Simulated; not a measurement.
Output of an unnamed-code run (abridged):

```
WARN output.stress: scf.convergence.dr2_threshold = 1e-7 eV (the SCF's general default) is looser than the 4e-10 eV advised for a printed stress (1e-10 eV for …
WARN output.stress: scf.exx.energy_threshold = 1e-6 eV is looser than the 4e-8 eV advised for a stress under a hybrid functional (1e-8 eV for each atom of the …
WARN dft: RAYON_NUM_THREADS=1 ignored (pool sized by the plan → 1); use --threads N
Pseudopotentials: kind: paw
Pseudopotential: Hg, paw, valence charge 20
Pseudopotential: I, paw, valence charge 17
davidson cushion auto → on  (no smearing: the cushion is to keep the highest requested band from converging to the state above it …
Crystal: 4 atoms, lattice volume = 146.782 Å³
Basis set: ecut = 420 eV, 2887 PW (Γ), exchange–correlation on 96×96×96 points (8 copies of the dense FFT grid, shifted against one another)
Bands: 45, of which v1, the nominal top of the filled ones, is band 37 counted from 1 (36 counted from 0)
Symmetry: 16 space group operations
Space group: I4/mmm (ITA 139), of the structure as read, at distance tolerance 5.3e-5 Å
k-points: 11 of 64
PAW frozen core: Hg, regenerated for the run's functional, and the local potential with it
PAW frozen core: I, regenerated for the run's functional, and the local potential with it
Initial density: superposition of atomic densities (neutral atoms: chi_scale 0, normalization atom), corrected by the library's trained network
Initial wavefunctions: pseudopotential atomic-orbital guess
Eigensolver: davidson
Functional: x = pbe(κ = 0.804, μ = 0.2195149727645171), c = pbe(β = 0.06672455060314922), warm-up for x = 0.75 pbe(κ = 0.804, μ = 0.2195149727645171) + 0.25 exact, c = pbe(β = 0.06672455060314922)
   [... inner SCF lines left out ...]
SCF 1 stopped early in 3 iterations: F = -42653.732000 eV  dr2 = 5.28e-5
Functional: x = 0.75 pbe(κ = 0.804, μ = 0.2195149727645171) + 0.25 exact, c = pbe(β = 0.06672455060314922)
Exchange kernel: α = 0.2500, full range, Wigner–Seitz truncation, v(0) = 15292.5063 eV·Å³, q-mesh 4×4×4, nearest image of the exchange supercell L = 20.08 Å, …
SCF 2 stopped early in 6 iterations: F = -42662.202451 eV  dr2 = 7.27e-6
hybrid outer 1: dexx = +2.962e-2 eV, tail = 1.06e-4 eV
Exchange kernel: α = 0.2500, full range, Wigner–Seitz truncation, v(0) = 15292.5063 eV·Å³, q-mesh 4×4×4, nearest image of the exchange supercell L = 20.08 Å, …
SCF 3 converged in 6 iterations: F = -42662.202527 eV  dr2 = 3.82e-10
hybrid outer 2: dexx = +2.262e-6 eV, tail = 8.25e-8 eV, Δε = 3.03e-3 eV (about 9.82e-5 eV left of the loop's levels), ΔF = 8.61e-3 eV/Å (tail 1.32e-3)
Exchange kernel: α = 0.2500, full range, Wigner–Seitz truncation, v(0) = 15292.5063 eV·Å³, q-mesh 4×4×4, nearest image of the exchange supercell L = 20.08 Å, …
SCF 4 converged in 2 iterations: F = -42662.202528 eV  dr2 = 5.26e-10
hybrid outer 3: dexx = +1.866e-9 eV, tail = 1.14e-9 eV, Δε = 2.28e-4 eV (about 3.75e-5 eV left of the loop's levels), ΔF = 4.72e-4 eV/Å (tail 3.91e-4)
the search or the solves at the SCF's close seem to have found levels that the self-consistency loop had missed (the run counts 1) …
hybrid SCF converged: 3 outer / 14 inner (+3 warm-up), last move |dexx| = 1.87e-9 eV, tail = 1.14e-9 eV
Stability not checked (fock_operator)
Free energy (F): -42662.202528 eV
Frozen-core exchange: fock
Harris-Foulkes:  -42662.202528 eV  (|F-HF|=6.55e-11)
Internal energy: -42662.202528 eV  (E = F + TS)
E sigma→0 (E₀):  -42662.202528 eV
Fermi energy:    5.457554 eV
--- Per-component energies (eV) ---
  E_band       = -1984.199451
  E_kinetic    = 1584.022766
  E_local      = -10741.001616  (includes V_loc(G=0)·N_el)
  E_nonlocal   = -31.748102
  E_hartree    = 4957.424353
  E_xc         = -535.814940
  E_vxc        = -600.653342  (∫ρ·V_xc dr)
  E_exx        = -286.268273  (= α·E_x^exact, valence–valence)
  E_paw        = -29403.417518  (= ΣΔE_a)
  E_vpaw       = -1537.133169  (= ΣTr[D̂ρ^β])
  E_aug_tail   = 0.001882  (compensation charges beyond the density's cutoff)
  E_ewald      = -8201.008130
  E_core_change = -4.392950  (= ΣΔE_core)
  E_smearing   = -0.000000  (= −TS)
  E_closure    = -0.000000  (closes the sum)
  Σ components = -42662.202528   (vs F -42662.202528, Δ=0.00e0)
--- Forces (eV/Å), atoms counted from 1 ---
  atom   1  Hg     0.00000000     0.00000000    -0.09965982
  atom   2  Hg     0.00000000     0.00000000     0.09965982
  atom   3  I     -0.00000000     0.00000000     0.02735401
  atom   4  I     -0.00000000     0.00000000    -0.02735401
  max |Σ_I F_I| component: 2.78e-17 eV/Å
--- Stress (GPa, compression-positive) ---
        0.717590       0.000000       0.000000
        0.000000       0.717590       0.000000
        0.000000       0.000000       1.286961
  P = ⅓ Tr σ = 0.9074 GPa (9.074 kbar)
  The stress holds the Pulay correction. Without it, at fixed plane waves, as pw.x and ABINIT print it: P = 0.8528 GPa
--- Band table (eV; the first three rows and the last of 11) ---
  k-point 0: bands = ["-112.7796", "-112.7723", "-60.1302", "-59.9722", "-59.9427", "-59.9427", "-59.9290", "-59.9289", "-40.8697", "-40.8662", "-40.8191", "-40.8190", "-40.8184", "-40.8183", "-40.6933", "-40.6931", "-40.6919", "-40.6918", [...]
  k-point 1: bands = ["-112.7796", "-112.7723", "-60.1302", "-59.9722", "-59.9427", "-59.9427", "-59.9290", "-59.9289", "-40.8697", "-40.8662", "-40.8192", "-40.8190", "-40.8184", "-40.8182", "-40.6932", "-40.6932", "-40.6918", "-40.6918", [...]
  k-point 2: bands = ["-112.7796", "-112.7723", "-60.1301", "-59.9722", "-59.9427", "-59.9427", "-59.9290", "-59.9290", "-40.8697", "-40.8662", "-40.8190", "-40.8190", "-40.8184", "-40.8184", "-40.6934", "-40.6931", "-40.6919", "-40.6918", [...]
  k-point 10: bands = ["-112.7796", "-112.7723", "-60.1303", "-59.9722", "-59.9427", "-59.9427", "-59.9290", "-59.9290", "-40.8697", "-40.8661", "-40.8192", "-40.8192", "-40.8182", "-40.8182", "-40.6934", "-40.6931", "-40.6919", "-40.6918", [...]
```

The structure:

```xyz
4
Lattice="-2.5096 2.5096 5.8264 2.5096 -2.5096 5.8264 2.5096 2.5096 -5.8264" Properties=species:S:1:pos:R:3 pbc="T T T"
Hg     0.0000     0.0000    10.3528
Hg     0.0000     0.0000     1.3000
I      0.0000     0.0000     7.6258
I      0.0000     0.0000     4.0270
```

Problem. Reconstruct the input of this run.

Solution. Other spellings and defaults could give the same log, and not every line can be read from it. The input that was run (DFT, PBE0, plane waves, default PAW files made with PBE):

Unnamed-code input:
```yaml
# HgI
crystal:
  lattice:
    - [-2.509614, 2.509614, 5.826393]
    - [2.509614, -2.509614, 5.826393]
    - [2.509614, 2.509614, -5.826393]
  atoms:
    - { symbol: Hg, position: [0.888440, 0.888440, 0.000000] }
    - { symbol: Hg, position: [0.111560, 0.111560, 0.000000] }
    - { symbol: I, position: [0.654420, 0.654420, 0.000000] }
    - { symbol: I, position: [0.345580, 0.345580, 0.000000] }
basis:
  ecutwfc: 420.0
kpoints:
  mp_grid:
    grid: [4, 4, 4]
    shift: [0.5, 0.5, 0.5]
hamiltonian:
  xc: pbe0
  pseudopotentials:
    kind: paw
scf:
  occupations:
    method: fixed
output:
  forces: true
  eigenvalues: true
  stress: true
```

The starting cell comes from a database of computed structures (which also holds hypothetical and non-ambient phases and stackings), without a prior relaxation at this level. Its lattice was rescaled by a random factor within 2.5 % of one. Spin-orbit coupling is off. The unnamed code's pressure includes its estimate of the finite-basis (Pulay) stress. Another mesh or the band path of this cell gives a smaller gap than this run's shifted mesh, so a gap read from this run's levels is not converged in the mesh.

The unnamed code is a quantum-chemistry and plane-wave program.
